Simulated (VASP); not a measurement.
## Pt: shear stress against shear

Pt (fcc, Fm-3m, 15.595 Å³/atom and stress up to 0.23 GPa in the relaxed cell, cube axes along x, y and z) under an engineering shear γ in the xy plane. PBE in VASP (plane waves, PAW), 480 eV, 20×20×20 Γ-centred mesh, Methfessel-Paxton smearing 0.10 eV. Stress is positive for a compressed cell.

Here s stands for strain and y for shear stress.

```
strain (%)  shear stress (GPa)
----------  ------------------
0.00                      0.00
0.50                     -0.31
1.00                     -0.62
1.50                     -0.94
3.00                         ?
```

Fit y of the 4 rows that show it with a straight line. Means: s 0.75000, y -0.467. About the means, the sum of products is -0.78250 and the sum of squares of s is 1.2500; the slope is their ratio. Least squares gives y = 0.002 - 0.6260·s. Residuals (row less fit): -0.002, 0.001, 0.004, -0.003; standard error 0.004 (degrees of freedom: 2). The slope gives the elastic constant C44 = about 63 GPa.

### Question
Estimate the missing y (s = 3.00); what did the run itself give?

### Answer
y = 0.002 - 0.6260 × 3.0 = -1.876 GPa. The calculation gives -1.96 GPa, 0.084 GPa below the prediction (4.3 % of the range of y in the table). The row lies outside the fitted rows, so this is an extrapolation. The scatter of the fitted rows lies at the last printed digit.

A polynomial of degree 3 through the 6 other runs of the series gives -1.96 there, so most of the miss is curvature that the fit leaves out. In a metal these values are sensitive to mesh and smearing; energies are taken to zero smearing, stresses follow the free energy. The runs aren't spin-polarised. Spin-orbit coupling is left out, which can shift these values for the heavy elements here. Rows are the converged runs of the series near zero and its far end; series whose fitted rows scatter by over a few per cent of the range, as at a crossing or softening among them, aren't shown in this form, nor equations of state whose B0' disagrees with the runs' pressures. Most that stay on the fit to the last digits aren't either.
